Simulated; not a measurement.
Time series of an NVE run of MoSi2 (C11b type), cell Si36Mo18, begun in the crystal structure, at a fixed cell [in the run: it stayed crystalline; density 6.27 g/cm³]. Computed with PBE (plane waves, PAW). Free energies are counted from the first row's. On the run's last frame a denser k-mesh moved the forces by 0.048 eV/Å rms, the static pressure by 0.12 GPa and the free energy by 3 meV/atom, which is about how far such values are converged.

```
t (fs)  F − F0 (eV)  E_kin (eV)  P (GPa)
------  -----------  ----------  -------
0.0           0.000       2.177     4.06
36.0          0.203       1.975     3.89
72.0          0.114       2.063     4.13
108.0        -0.037       2.214     3.76
144.0         0.279       1.899     4.20
180.0         0.067       2.110     3.91
216.0         0.253       1.925     4.03
252.0         0.151       2.026     4.03
288.0        -0.040       2.216     3.90
324.0         0.023       2.154     3.99
360.0         0.109       2.068     3.91
396.0         0.042       2.135     4.02
432.0         0.016       2.161     3.85
468.0         0.186       1.991     4.07
504.0         0.081       2.096     3.88
540.0        -0.041       2.217     4.00
576.0         0.254       1.924     3.99
612.0         0.162       2.015     4.07
648.0        -0.014       2.191     3.80
684.0         0.218       1.960     4.08
720.0         0.202       1.975     3.92
756.0         0.038       2.139     4.12
792.0         0.099       2.078     3.88
828.0         0.149       2.028     4.11
864.0         0.038       2.139     3.92
900.0         0.267       1.911     4.12
936.0         0.072       2.105     3.88
972.0         0.163       2.014     4.10
1008.0        0.190       1.987     3.96
1044.0        0.272       1.906     4.15
1080.0       -0.250       2.426     3.72
1116.0        0.486       1.692     4.26
1152.0        0.056       2.121     3.87
1188.0        0.127       2.050     4.13
1224.0       -0.050       2.226     3.75
1260.0        0.161       2.016     4.11
1296.0        0.246       1.932     3.95
1332.0        0.160       2.017     4.15
1368.0       -0.059       2.236     3.82
1404.0        0.208       1.970     4.14
1440.0        0.104       2.073     3.92
1476.0        0.247       1.930     4.08
1512.0        0.144       2.033     3.94
1548.0        0.140       2.037     4.01
1584.0        0.069       2.108     3.99
1620.0        0.162       2.015     3.97
1656.0        0.188       1.989     4.17
1692.0        0.055       2.122     3.81
1728.0        0.139       2.038     4.18
1764.0        0.086       2.090     3.81
1800.0        0.204       1.973     4.17
1836.0        0.466       1.713     3.97
1872.0        0.173       2.004     4.20
1908.0       -0.094       2.270     3.71
1944.0        0.031       2.145     4.09
1980.0        0.290       1.887     3.96
2016.0        0.295       1.883     4.22
2052.0       -0.063       2.239     3.78
2088.0        0.070       2.106     4.11
2124.0        0.165       2.012     3.85
2160.0        0.560       1.619     4.23
2196.0       -0.114       2.290     3.83
2232.0       -0.160       2.336     3.85
2268.0        0.238       1.939     4.13
2304.0        0.306       1.872     4.15
2340.0        0.177       2.000     4.04
2376.0       -0.080       2.256     3.84
2412.0        0.361       1.817     4.20
2448.0        0.063       2.114     3.85
2484.0        0.177       2.000     4.08
2520.0        0.059       2.117     3.87
```

Estimate the mean temperature and pressure of the run and judge its energy conservation.

With 3N − 3 = 159 degrees of freedom, T = 2⟨E_kin⟩/((3N − 3)k_B) = 299 K over all steps; mean pressure 4.00 GPa; F + E_kin drifts by 0.00 meV/atom per ps, negligible against the kinetic energy of 38 meV/atom.
